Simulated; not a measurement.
Consider this model of amorphous Ge-Sb-Te (Ge8Sb16Te32). The frame is taken from the quench, at a set temperature of 300 K (the stretch ran at a mean of 330 K), run with the CHGNet potential and a short-range wall. The volume is set by the preparation, not predicted. It is a model cell: composition and starting density were chosen by hand, and all elements were melted together. Levels lie close to the Fermi energy in this frame, and no moments were tried. The stretch lasted under a few ps.

```
CELL_PARAMETERS angstrom
     12.20259     0.00000     0.00000
      0.00000    12.20259     0.00000
      0.00000     0.00000    12.20259
ATOMIC_POSITIONS crystal
  Ge 0.08122 0.70182 0.97267
  Ge 0.85943 0.44835 0.92408
  Ge 0.53609 0.18365 0.30491
  Ge 0.31955 0.40208 0.77516
  Ge 0.99975 0.74443 0.44697
  Ge 0.66742 0.87727 0.17551
  Ge 0.35254 0.34686 0.45489
  Ge 0.96283 0.08471 0.30573
  Sb 0.14499 0.56774 0.65720
  Sb 0.72987 0.92764 0.54078
  Sb 0.39526 0.27619 0.94273
  Sb 0.92825 0.29342 0.50173
  Sb 0.12499 0.92926 0.22861
  Sb 0.24764 0.07341 0.78992
  Sb 0.93509 0.10424 0.79672
  Sb 0.28861 0.04442 0.53871
  Sb 0.54324 0.80549 0.79739
  Sb 0.46572 0.58095 0.01316
  Sb 0.34536 0.58570 0.23503
  Sb 0.08112 0.37010 0.12494
  Sb 0.62929 0.24533 0.87611
  Sb 0.68665 0.53771 0.41712
  Sb 0.04282 0.81752 0.66438
  Sb 0.40060 0.98942 0.11673
  Te 0.65316 0.27134 0.45965
  Te 0.64007 0.09644 0.13993
  Te 0.79669 0.76044 0.37000
  Te 0.93512 0.52383 0.54032
  Te 0.69538 0.76019 0.97276
  Te 0.62976 0.69474 0.61985
  Te 0.18076 0.50673 0.95107
  Te 0.32691 0.79842 0.98103
  Te 0.12168 0.68645 0.20557
  Te 0.33886 0.63319 0.75621
  Te 0.20460 0.13972 0.06760
  Te 0.21424 0.13527 0.34178
  Te 0.87633 0.30588 0.26487
  Te 0.45877 0.29970 0.64843
  Te 0.95338 0.05217 0.52880
  Te 0.04148 0.92593 0.88280
  Te 0.89160 0.90716 0.15146
  Te 0.13481 0.29157 0.71507
  Te 0.42776 0.84100 0.27848
  Te 0.93140 0.62169 0.76998
  Te 0.41991 0.56283 0.44925
  Te 0.77267 0.28053 0.67782
  Te 0.64109 0.56232 0.19697
  Te 0.20766 0.82510 0.51819
  Te 0.90663 0.24414 0.99753
  Te 0.45113 0.38566 0.16053
  Te 0.63092 0.47361 0.86822
  Te 0.75993 0.92711 0.78041
  Te 0.92842 0.55170 0.10834
  Te 0.18231 0.41998 0.35076
  Te 0.52697 0.04000 0.45667
  Te 0.48518 0.05549 0.82457
```

The numbers are results of PBE, scalar-relativistic without spin-orbit coupling, PAW (unnamed code default set, large-core Te) (plane waves to 420 eV), not measurements. Sampling: one k-point at (1/4, 1/4, 1/4); Fermi-Dirac width 0.05 eV; no spin polarisation. One k-point is coarse where levels lie close to the Fermi energy, as here: forces can move by some tenths of an eV/Å on a denser mesh.

Q: What static pressure (without the ions' kinetic part) does the frame have on this sampling and cutoff?

A: 26.4 kbar

Q: Which atoms bear the largest forces, and how large is the r.m.s. force component?

A: Te48 (2.38 eV/Å along [0.89, 0.10, -0.45]), Ge3 (1.74 eV/Å along [-0.67, 0.52, -0.53]), Sb15 (1.54 eV/Å along [-0.42, 0.82, -0.39]), Te55 (1.43 eV/Å along [-0.17, -0.77, 0.61]), Sb23 (1.35 eV/Å along [-0.96, 0.06, 0.28]), Te28 (1.33 eV/Å along [-0.47, 0.68, -0.57]), Te50 (1.27 eV/Å along [0.20, -0.95, -0.23]), Te54 (1.24 eV/Å along [-0.77, 0.59, -0.24]). The r.m.s. component is 0.52 eV/Å.
